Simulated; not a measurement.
Pressure series in MnGaGe

Base system: MnGaGe (space group P4/nmm, No. 129; ferromagnetic; a cell from a computed database, its experimental status unchecked).

```yaml
crystal:
  lattice:
    - [3.88011, 0.00000, 0.00000]
    - [0.00000, 3.88011, 0.00000]
    - [0.00000, 0.00000, 5.74593]
  atoms:
    - { symbol: Mn, position: [0.00000, 0.00000, 0.00000] }
    - { symbol: Mn, position: [0.50000, 0.50000, 0.00000] }
    - { symbol: Ga, position: [0.00000, 0.50000, 0.70720] }
    - { symbol: Ga, position: [0.50000, 0.00000, 0.29280] }
    - { symbol: Ge, position: [0.00000, 0.50000, 0.27579] }
    - { symbol: Ge, position: [0.50000, 0.00000, 0.72421] }
```

Cell and atoms are relaxed at each pressure.

Calculations: PBEsol (plane waves to 420 eV, PAW, no spin-orbit coupling).

Notes on the quantities. enthalpy: H = E + PV relative to the base's energy.

| case | density | c/a ratio | enthalpy |
|---|---|---|---|
| base | 7.57 g/cm³ | 1.481 | – |
| pressure −2 GPa | 7.45 g/cm³ | 1.480 | -0.18 eV/atom |
| pressure −1 GPa | 7.51 g/cm³ | 1.480 | -0.09 eV/atom |
| pressure 0.3 GPa | 7.59 g/cm³ | 1.481 | +0.03 eV/atom |
| pressure 0.7 GPa | 7.61 g/cm³ | 1.481 | +0.06 eV/atom |
| pressure 1.5 GPa | 7.66 g/cm³ | 1.482 | +0.13 eV/atom |
| pressure 3 GPa | 7.74 g/cm³ | 1.483 | +0.27 eV/atom |
| pressure 5 GPa | 7.84 g/cm³ | 1.485 | +0.44 eV/atom |
| pressure 7.5 GPa | 7.96 g/cm³ | 1.487 | +0.66 eV/atom |
| pressure 10 GPa | 8.08 g/cm³ | 1.489 | +0.87 eV/atom |

The magnetic state is the one reached from the starting moments; the real material's order can differ, and small cells can't hold many antiferromagnetic ones. Load acts through the strain it causes; cell and atoms are relaxed under it. Whether these cells are dynamically stable was not tested. Competing high-pressure phases were not computed.

The program is a code for electronic structure.
